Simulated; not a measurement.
ZnF2, response to strain

The parent structure is ZnF$_{2}$ in the rutile structure (space group P4_2/mnm, No. 136; a = 4.717 Å, c = 3.129 Å). Axes: x, y, z lie along a, b, c of the conventional cell.

Strains are applied to the cell and any free atomic positions relax; under biaxial strain the out-of-plane vector relaxes too.

Method: PBEsol, PAW, cutoff 420 eV, no spin-orbit coupling.

| biaxial strain, plane normal [001], relaxed out of plane (%) | out-of-plane strain (%) |
|---|---|
| 0 | 0.00 |
| 0.6 | ? |
| 1.2 | -1.08 |
| 1.8 | -1.59 |
| 2.4 | -2.07 |

Problem. Fit ε⊥ = −νε + γε² (strains in %) to the rows shown and predict the withheld row.

Solution. Least squares on the printed values gives ν = 0.94 (the biaxial Poisson response) and γ = 0.032 (largest residual 0.00 %); this predicts -0.55 %, and the run gives -0.55 %, in agreement.

Whether these cells are dynamically stable was not tested.
